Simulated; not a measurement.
TaSi2 (P6₄22, No. 181): cohesive energy by level of theory

No measured value is used here.

```json
[
 {"level (code)": "LDA", "value (eV/atom)": "7.29", "cell (Å³/atom)": "14.05"},
 {"level (code)": "PBE", "value (eV/atom)": "6.23", "cell (Å³/atom)": "14.67"},
 {"level (code)": "PBEsol", "value (eV/atom)": "6.86", "cell (Å³/atom)": "14.31"},
 {"level (code)": "r²SCAN", "value (eV/atom)": "6.22", "cell (Å³/atom)": "14.42"}
]
```

Free atoms are spin-polarised, in the lowest state found; at levels without +SOC their spin–orbit coupling is left out.  Density-functional levels without +SOC have no spin–orbit coupling, which shifts binding energies of heavy elements. Each level is taken at its own relaxed cell. Cutoffs differ between the levels. The program's density-functional and Hartree–Fock values are scalar-relativistic unless marked +SOC, with PAW data made under PBE.

The program is a first-principles code.
